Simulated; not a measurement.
Structures of equal composition on the (000-1) surface of 4H silicon carbide (C plane on top): (√3x√3)R30° Pb adatom at H3; (√3x√3)R30° Pb adatom at T4. The slabs share one bottom face, and each structure is named by its start. These are constructed structures in small cells; real faces may alloy, dewet or reconstruct in larger ones, and not all known structures of the face are among them. Slabs of about 11 Å, Fermi-Dirac smearing of 0.025 eV. Bottom of the slabs: H caps. Relaxed from the named starts with such symmetry as they have, on meshes of like density; energies extrapolated to zero smearing; spin only where a row says so; no spin-orbit coupling, no U. Brackets mark spin-polarised runs, whose order is one that fits the cell. Where a second, spin-polarised start was run, the lower counts.

The numbers are results of r2SCAN, at the PBE geometry (plane waves to 500 eV, PAW), not measurements.

**Question.** Order them by energy per 1x1 cell (lowest first) at the level r2SCAN, at the PBE geometry.

**Answer.** (√3x√3)R30° Pb adatom at H3 (0.000 eV [spin, 1.0 μB a cell], a narrow gap of 0.15 eV by band count), (√3x√3)R30° Pb adatom at T4 (0.048 eV [spin, 1.0 μB a cell], a gap of only 0.03 eV by band count, about the smearing width, with levels partly filled)
